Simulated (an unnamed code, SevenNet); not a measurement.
For AlB2-type YB₂, the machine-learned potential SevenNet-0 (trained on PBE and PBE+U data) gives:

```
Item                              Value
------------------------------  -------
equilibrium lattice constant a  3.300 Å
lattice parameter c             3.875 Å
```

Problem. What does LDA (unnamed code, plane waves, PAW) give for the same quantities?

Solution. 
- lattice constant a: 3.246 Å (decreases by 1.6 %)
- lattice parameter c: 3.802 Å (drops by 1.9 %)

Changes are worked out from the printed values.

Unless a cell is named, each level is at its own relaxed cell (SevenNet-0 12.19, LDA 11.56 Å³/atom).

The unnamed code's density-functional and Hartree–Fock values are scalar-relativistic unless marked +SOC, with PAW data made under PBE.
